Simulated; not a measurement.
Starting structure for a constructed model of the (111) surface of fcc Pd, a pseudomorphic layer of Cr in the other hollow (bottom of the slab: a bare face, its two planes held).

```yaml
crystal:
  lattice:
    - [2.78861, 0.00000, 0.00000]
    - [-1.39431, 2.41501, 0.00000]
    - [0.00000, 0.00000, 30.00000]
  atoms:
    - { symbol: Pd, position: [0.33333, 0.66667, 0.27006] }
    - { symbol: Pd, position: [0.66667, 0.33333, 0.34595] }
    - { symbol: Pd, position: [0.00000, 0.00000, 0.42185] }
    - { symbol: Pd, position: [0.33333, 0.66667, 0.49775] }
    - { symbol: Pd, position: [0.66667, 0.33333, 0.57364] }
    - { symbol: Pd, position: [0.00000, 0.00000, 0.64954] }
    - { symbol: Cr, position: [0.66667, 0.33333, 0.72994] }
```

Method: PBE (plane waves to 420 eV, PAW).

Slab: 7 atoms, 13.8 Å thick at the start; k 15x15x1, smearing 0.1 eV, dipole-corrected; 2 atoms held, the rest relaxed; symmetry of the start imposed; spin-polarised, no spin-orbit, no U. Held atoms (counted from 1): 1, 2.

Q: Which atoms move most when this structure relaxes, how far, and what energy is gained?

A: the energy falls by 0.17 eV. The run ends with a moment of 3.3 μB a cell, the Cr layer being ferromagnetic: a 1x1 cell leaves no room for antiferromagnetic order within the layer, which was not tried and may lie lower. In PBE it lies 0.02 eV a 1x1 cell over the lowest computed structure of the same composition (a pseudomorphic layer of Cr in the host's stacking). Moves over a fifth of the largest (Å, atoms counted from 1):

```csv
atom,Δx,Δy,Δz
Cr7,0.00,0.00,-0.26
Pd6,0.00,0.00,0.05
```

Path of the relaxation:

```csv
step,E − E_final (eV),largest force component (eV/Å)
1,0.171,1.025
2,0.004,0.185
3,0.001,0.064
4,0.000,0.007
```
